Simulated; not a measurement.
## Ba: stress against strain

Ba (bcc, Im-3m, 58.175 Å³/atom at rest, cube axes along x, y and z) under a strain ε along a cube axis (axis z), the other axes held. PBEsol in a plane-wave DFT program (PAW, default set), 420 eV, 19×19×19 Γ-centred mesh, Fermi-Dirac smearing 0.10 eV; ions are relaxed within the symmetry of each cell. Stress is positive for a compressed cell.

Here s stands for strain and y for stress zz.

```csv
strain (%),stress zz (GPa)
-3.00,?
-1.50,0.21
-1.00,0.14
-0.50,0.07
0.00,0.01
0.50,-0.05
1.00,-0.11
1.50,-0.17
```

Q: Using a straight line, estimate the missing y at s = -3.00 from the other rows, showing the fit.

A: Means: s 0, y 0.014. About the means, the sum of products is -0.88000 and the sum of squares of s is 7.0000; the slope is their ratio. Least squares gives y = 0.014 - 0.1257·s. Residuals (row less fit): 0.007, 0.000, -0.007, -0.004, -0.001, 0.002, 0.005; standard error 0.005 (degrees of freedom: 5). The slope gives the elastic constant C11 = 12.6 ± 0.2 GPa. At the withheld row, y = 0.014 - 0.1257 × (-3.0) = 0.391 GPa. The calculation gives 0.42 GPa, 0.029 GPa above the prediction (4.9 % of the range of y in the table). The row lies outside the fitted rows, so this is an extrapolation. The residuals are positive at both ends and negative in the middle: besides rounding, they show a slight upward curvature, which the straight line leaves out.

One order more, fitted to all 13 runs of the series, follows each within 0.01, so the miss is the next term of a smooth law. In a metal these values are sensitive to mesh and smearing; energies are taken to zero smearing, stresses follow the free energy. Rows are the converged runs of the series near zero and its far end; series whose fitted rows scatter by over a few per cent of the range, as at a crossing or softening among them, aren't shown in this form. Most that stay on the fit to the last digits aren't either.
